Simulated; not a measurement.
HfS3 (P2₁/m, No. 11, 8 atoms in the cell), treated with r²SCAN (PAW).

Run with plane-wave cutoff 560 eV, 8×10×4 k mesh (along the axes of the cell as run), Fermi–Dirac smearing 0.01 eV, scalar-relativistic PAW data made under PBE.

Cell (relaxed with PBEsol):

Space group P2₁/m (No. 11); a = 5.0385 Å, b = 3.5674 Å, c = 9.0822 Å, α = γ = 90.00°, β = 97.14°

```tsv
atom	site	symmetry	x	y	z
Hf	2e	m	0.7158	0.2500	0.3474
S	2e	m	0.1149	0.2500	0.8234
S	2e	m	0.2380	0.2500	0.4467
S	2e	m	0.4699	0.7500	0.1763
```

**Question.** Predict the band gap, smallest direct gap on the k points sampled and Γ–Γ gap.

**Answer.** 
* **band gap**: 1.36 eV
* **smallest direct gap on the k points sampled**: 1.50 eV
* **Γ–Γ gap**: 1.54 eV

Note: cell and atoms aren't relaxed at this level (largest force component 0.21 eV/Å, pressure 2.8 GPa); the cell has widely spaced layers and the level no dispersion term, so their spacing and the moduli can rest on weak binding.

Spin–orbit coupling is not included.

Computed values are for the static lattice.
